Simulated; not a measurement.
Starting geometry of a relaxation of a model of amorphous Be24Al16O48, as a machine-learned potential (CHGNet) left it. It is a model cell: composition and starting density were chosen by hand, and all elements were melted together.

```yaml
crystal:
  lattice:
    - [9.45581, 0.00000, 0.00000]
    - [0.00000, 9.45581, 0.00000]
    - [0.00000, 0.00000, 9.45581]
  atoms:
    - { symbol: Be, position: [0.08573, 0.30970, 0.06544] }
    - { symbol: Be, position: [0.31106, 0.15354, 0.56172] }
    - { symbol: Be, position: [0.22887, 0.28884, 0.28593] }
    - { symbol: Be, position: [0.40319, 0.50970, 0.33190] }
    - { symbol: Be, position: [0.70638, 0.76835, 0.21746] }
    - { symbol: Be, position: [0.37458, 0.82818, 0.59950] }
    - { symbol: Be, position: [0.40060, 0.79819, 0.16122] }
    - { symbol: Be, position: [0.82130, 0.09132, 0.71336] }
    - { symbol: Be, position: [0.46100, 0.14347, 0.33460] }
    - { symbol: Be, position: [0.67925, 0.02148, 0.87536] }
    - { symbol: Be, position: [0.40369, 0.06366, 0.84960] }
    - { symbol: Be, position: [0.85762, 0.33926, 0.61435] }
    - { symbol: Be, position: [0.18171, 0.02436, 0.06656] }
    - { symbol: Be, position: [0.58433, 0.27734, 0.77915] }
    - { symbol: Be, position: [0.65098, 0.73710, 0.50569] }
    - { symbol: Be, position: [0.99919, 0.55492, 0.20279] }
    - { symbol: Be, position: [0.91700, 0.90158, 0.65551] }
    - { symbol: Be, position: [0.76720, 0.25431, 0.06573] }
    - { symbol: Be, position: [0.07163, 0.61661, 0.79556] }
    - { symbol: Be, position: [0.09901, 0.88820, 0.53059] }
    - { symbol: Be, position: [0.69964, 0.44554, 0.26157] }
    - { symbol: Be, position: [0.19558, 0.87304, 0.80639] }
    - { symbol: Be, position: [0.95080, 0.38154, 0.39801] }
    - { symbol: Be, position: [0.19800, 0.05583, 0.29314] }
    - { symbol: Al, position: [0.93588, 0.36204, 0.86259] }
    - { symbol: Al, position: [0.31339, 0.37928, 0.81046] }
    - { symbol: Al, position: [0.17379, 0.43943, 0.55437] }
    - { symbol: Al, position: [0.93607, 0.91324, 0.22636] }
    - { symbol: Al, position: [0.73591, 0.56817, 0.77766] }
    - { symbol: Al, position: [0.29060, 0.55454, 0.09473] }
    - { symbol: Al, position: [0.20556, 0.78392, 0.32209] }
    - { symbol: Al, position: [0.47085, 0.76750, 0.88447] }
    - { symbol: Al, position: [0.12171, 0.14574, 0.76888] }
    - { symbol: Al, position: [0.47205, 0.30974, 0.07631] }
    - { symbol: Al, position: [0.57046, 0.02112, 0.60052] }
    - { symbol: Al, position: [0.76957, 0.10890, 0.41764] }
    - { symbol: Al, position: [0.90775, 0.64554, 0.44171] }
    - { symbol: Al, position: [0.52390, 0.48463, 0.54769] }
    - { symbol: Al, position: [0.93350, 0.84462, 0.95396] }
    - { symbol: Al, position: [0.61383, 0.01113, 0.12461] }
    - { symbol: O, position: [0.21960, 0.26208, 0.64540] }
    - { symbol: O, position: [0.78221, 0.02128, 0.25652] }
    - { symbol: O, position: [0.38347, 0.45314, 0.96994] }
    - { symbol: O, position: [0.35442, 0.38864, 0.22144] }
    - { symbol: O, position: [0.53807, 0.84199, 0.55580] }
    - { symbol: O, position: [0.48848, 0.14015, 0.17699] }
    - { symbol: O, position: [0.65541, 0.36191, 0.12405] }
    - { symbol: O, position: [0.34343, 0.50650, 0.49035] }
    - { symbol: O, position: [0.93874, 0.21549, 0.72791] }
    - { symbol: O, position: [0.25083, 0.82669, 0.49503] }
    - { symbol: O, position: [0.19019, 0.51788, 0.73123] }
    - { symbol: O, position: [0.03917, 0.69309, 0.29658] }
    - { symbol: O, position: [0.07765, 0.76639, 0.86332] }
    - { symbol: O, position: [0.11068, 0.48956, 0.10339] }
    - { symbol: O, position: [0.39680, 0.05854, 0.66415] }
    - { symbol: O, position: [0.75082, 0.73920, 0.37551] }
    - { symbol: O, position: [0.83528, 0.78402, 0.11056] }
    - { symbol: O, position: [0.80628, 0.00271, 0.56807] }
    - { symbol: O, position: [0.16652, 0.17915, 0.16344] }
    - { symbol: O, position: [0.86761, 0.49198, 0.28987] }
    - { symbol: O, position: [0.57565, 0.48127, 0.36519] }
    - { symbol: O, position: [0.08595, 0.97949, 0.67558] }
    - { symbol: O, position: [0.13473, 0.29742, 0.89492] }
    - { symbol: O, position: [0.95983, 0.48139, 0.55069] }
    - { symbol: O, position: [0.72112, 0.10978, 0.00707] }
    - { symbol: O, position: [0.65695, 0.12385, 0.73818] }
    - { symbol: O, position: [0.23447, 0.02625, 0.89718] }
    - { symbol: O, position: [0.35518, 0.72225, 0.02057] }
    - { symbol: O, position: [0.52868, 0.95081, 0.91670] }
    - { symbol: O, position: [0.97132, 0.77193, 0.56839] }
    - { symbol: O, position: [0.30558, 0.14748, 0.39464] }
    - { symbol: O, position: [0.83918, 0.27199, 0.46091] }
    - { symbol: O, position: [0.56227, 0.83992, 0.18460] }
    - { symbol: O, position: [0.45138, 0.22274, 0.89556] }
    - { symbol: O, position: [0.67119, 0.59984, 0.59967] }
    - { symbol: O, position: [0.91573, 0.30607, 0.03798] }
    - { symbol: O, position: [0.83431, 0.93589, 0.81669] }
    - { symbol: O, position: [0.02528, 0.96192, 0.06853] }
    - { symbol: O, position: [0.48115, 0.37858, 0.69240] }
    - { symbol: O, position: [0.92173, 0.55104, 0.83583] }
    - { symbol: O, position: [0.33591, 0.65712, 0.26113] }
    - { symbol: O, position: [0.33928, 0.79766, 0.75310] }
    - { symbol: O, position: [0.74469, 0.37651, 0.76364] }
    - { symbol: O, position: [0.06379, 0.96461, 0.36337] }
    - { symbol: O, position: [0.62257, 0.66689, 0.87577] }
    - { symbol: O, position: [0.11654, 0.36215, 0.38277] }
    - { symbol: O, position: [0.58218, 0.12230, 0.44236] }
    - { symbol: O, position: [0.27222, 0.92183, 0.19896] }
```

These are PBE, scalar-relativistic without spin-orbit coupling (plane waves to 420 eV, PAW) values and carry that method's errors. Sampling: the zone centre alone; Fermi-Dirac width 0.02 eV; no spin polarisation. The cell may change its volume, not its shape.

Neighbours within Be-Be 2.11 Å, Be-Al 2.39 Å, Be-O 2.06 Å, Al-Al 2.66 Å, Al-O 2.30 Å, O-O 1.58 Å count as bonded. Two cations that share two anions don't count as bonded, nor two that share one unless they lie closer than Be-Be 2.05 Å, Be-Al 2.32 Å, Al-Al 2.59 Å.

Problem. What does the relaxation do?

Solution. The energy falls by 9 meV/atom in 24 steps, and the largest force component goes from 0.40 to 0.024 eV/Å. The run converged. The volume changes by +0.3 %, to 847.9 Å³ (the energy change holds a step of up to some meV/atom where a fresh plane-wave basis is taken at the new cell). Stress components of up to 3.0 GPa stay. Mean coordination at one set of cut-offs (metal atoms count anions alone where O, N, F or Cl are present): Be 3.62 to 3.58, Al 4.69 to 4.62, O 3.38 to 3.33.

Problem. How do the atoms move (Å, apart from the cell's own change and a common shift)?

Solution. 
```csv
atom,dx,dy,dz
Be22,0.37,-0.47,0.65
O83,-0.28,-0.03,0.75
Be12,0.42,-0.07,-0.31
Be13,-0.17,0.36,-0.26
O62,-0.28,0.20,-0.19
O85,0.18,0.11,0.23
O88,0.11,-0.12,0.26
O52,0.19,-0.18,0.15
Al28,0.03,0.26,-0.11
Al31,0.15,-0.16,0.14
O49,-0.14,0.18,-0.12
O68,-0.16,0.19,-0.06
O78,-0.03,0.19,-0.16
Be6,-0.03,0.19,0.13
Al29,-0.12,-0.10,0.17
O72,0.11,-0.03,-0.19
Be23,0.07,0.01,-0.20
O82,0.13,-0.13,0.09
O80,-0.06,-0.07,-0.18
Al25,-0.20,-0.02,0.02
O57,0.15,0.09,0.08
O81,0.16,-0.06,-0.06
Be18,-0.07,0.11,-0.12
O75,-0.08,-0.06,0.15
Be8,-0.07,0.12,-0.10
O58,-0.16,0.04,-0.04
Al32,0.14,0.02,0.08
Be24,0.05,-0.15,0.00
Be14,-0.05,0.03,0.14
O50,-0.07,0.01,0.13
O55,-0.03,-0.13,-0.06
O64,0.09,-0.03,-0.12
O53,0.02,-0.10,0.09
Be5,0.09,0.08,0.06
O63,-0.06,-0.11,-0.03
O73,0.06,-0.02,-0.09
O74,-0.11,-0.02,0.02
Be20,-0.09,0.06,-0.01
Be16,0.10,-0.01,0.02
Be4,0.07,-0.07,-0.02
Be17,-0.09,0.05,-0.02
O84,-0.06,0.05,-0.06
O47,-0.06,-0.02,0.08
Be15,-0.01,-0.06,0.08
Al33,-0.02,-0.05,-0.08
O70,-0.08,0.03,0.02
O42,-0.07,0.03,-0.05
O56,-0.02,-0.07,0.05
O60,0.02,0.01,-0.09
Al36,-0.05,0.03,-0.06
O59,0.03,0.03,-0.07
O86,0.05,-0.02,-0.07
O87,-0.03,0.08,-0.02
O67,0.02,-0.06,-0.05
O66,-0.05,0.06,-0.01
Be1,-0.02,0.05,-0.06
Be19,-0.04,-0.06,-0.03
O54,0.03,0.02,-0.07
Be3,0.04,-0.05,-0.04
O61,0.02,-0.03,0.06
O43,0.02,0.06,-0.03
O46,-0.05,-0.04,-0.04
Be2,-0.01,-0.06,-0.04
O51,-0.02,-0.06,-0.02
Al40,-0.02,0.02,-0.06
Al35,0.04,0.00,-0.05
O41,0.01,-0.05,-0.04
Be7,0.02,0.05,0.04
Al27,0.03,-0.03,-0.05
Be9,-0.03,-0.05,-0.03
Be10,0.01,0.04,-0.04
Al38,-0.03,-0.02,0.04
Al37,0.05,0.01,-0.01
O65,-0.01,0.04,-0.04
Al39,0.00,0.04,-0.04
O79,-0.02,-0.04,0.02
O77,-0.03,0.02,-0.03
O76,0.00,0.01,0.04
O44,0.02,-0.03,-0.02
O69,0.01,0.04,-0.01
Al30,0.01,0.03,-0.03
O48,0.00,-0.02,-0.04
Al26,-0.02,-0.03,0.00
O71,-0.01,-0.01,-0.03
Al34,-0.03,-0.01,0.01
Be11,-0.02,-0.03,0.01
Be21,0.00,-0.01,0.02
O45,0.00,-0.01,0.01
```
